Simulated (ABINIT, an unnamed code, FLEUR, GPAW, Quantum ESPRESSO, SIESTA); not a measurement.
## One structure in several programs: BN (P6_3/mmc, 8 atoms in the cell)

Self-consistent single point.

```xyz
8
Lattice="2.2789 0.0000 0.0000 -1.1395 1.9736 0.0000 0.0000 0.0000 9.8424" Properties=species:S:1:pos:R:3 pbc="T T T"
B      0.0000     1.3157     1.6831
B      1.1395     0.6579     6.6043
B      1.1395     0.6579     8.1594
B      0.0000     1.3157     3.2382
N      0.0000     1.3157     5.9212
N      1.1395     0.6579     1.0000
N      1.1395     0.6579     3.9212
N      0.0000     1.3157     8.8424
```

All programs got the same cell, k-point mesh and kind of occupations (in the unnamed code's words: kpoints.mp_grid.grid = 16 16 4; scf.occupations.method = fermi_dirac; scf.occupations.width = 0.136 eV); potentials, basis and cutoffs are each program's usual ones.

```tsv
code	model	pressure (GPa)	largest force (eV/Å)	k-points	cutoff
ABINIT	PBE, PAW (JTH v2.0 PBE PAW)	94.27	7.289	90	707 eV
Quantum ESPRESSO	PBE, GBRV 1.5 ultrasoft (PBE) pseudopotentials	93.86	7.270	90	40 Ry
GPAW	PBE, GPAW PAW datasets PBE (gpaw-data 1.0.1)	–	7.295	90	950 eV
unnamed code	PBE, default PAW files	93.29	7.293	90	420 eV
FLEUR	PBE, all-electron FLAPW (FLEUR), scalar-relativistic valence	–	7.329	90	Kmax 4.6 1/bohr
SIESTA	GGA PBE, numerical atomic orbitals DZP, PseudoDojo PBE standard norm-conserving potentials (rewritten from UPF to PSML)	97.88	7.530	554	grid 350 Ry
```

Size of the force on each atom (eV/Å): Sizes of forces hide their directions.

```
code                 B1     B2     B3     B4     N5     N6     N7     N8
----------------  -----  -----  -----  -----  -----  -----  -----  -----
ABINIT            7.289  7.289  7.289  7.289  3.614  3.614  3.614  3.614
Quantum ESPRESSO  7.270  7.270  7.270  7.270  3.643  3.643  3.643  3.643
GPAW              7.295  7.295  7.295  7.295  3.591  3.591  3.591  3.591
unnamed           7.293  7.293  7.293  7.293  3.621  3.621  3.621  3.621
FLEUR             7.329  7.329  7.329  7.329  3.644  3.644  3.644  3.644
SIESTA            7.530  7.530  7.530  7.530  3.502  3.502  3.502  3.502
```

A dash marks a value that a program does not give, or that is left out as unsure.

No clean gap comes from ABINIT, Quantum ESPRESSO, GPAW, the unnamed code and SIESTA: levels at the Fermi energy touch, overlap or are partly filled at this smearing.

The spread over the programs that give each value: pressure within 4.59 GPa; largest force within 0.260 eV/Å.

The starting cell was generated: these elements placed on a structure prototype, without a prior relaxation; it need not be a known phase or ordering of this composition. Its lattice was rescaled by a random factor within 2.5 % of one. On the unnamed code's run: In the base run, with a pressure of about 94 GPa the cell is away from its equilibrium volume at this level. In the base run, forces exceed 1 eV/Å. The run gives no clean gap (levels at the Fermi energy touch, overlap or are partly filled at this smearing), which alone does not show that the compound is a metal.

Question: Why do the programs differ, and what cannot be compared?

Answer: Differences of this kind can come from the potentials, where these differ, and from what each basis and cutoff leave unconverged. The zero of total energies and Fermi levels follows the potentials and each program's conventions, so they are not compared here. SIESTA uses small atom-centred bases, whose incompleteness enters pressures, forces and empty levels differently from a plane-wave cutoff. FLEUR treats all electrons, but the usual bases taken here (sphere radii, linearisation, local orbitals, empty states) were not tested for convergence, so the values are no reference for the others. The unnamed code's pressure is given at a fixed set of plane waves, as the other plane-wave codes print theirs; with its correction for the finite basis it is 94.22 GPa (the shift of 0.93 GPa shows how far the cutoff is from converged). The pressure of GPAW is left out: its cutoff lies under the one at which its stress was checked. The programs reduce the same mesh by symmetry to different extents, which changes the work and not the result. In the pressure, SIESTA (by 4.01) lies more than 1 GPa from the median of the plane-wave programs. In the force vectors, SIESTA (by 0.239) lies more than 0.08 eV/Å from the median of the plane-wave programs.

Keys are those of the unnamed code.
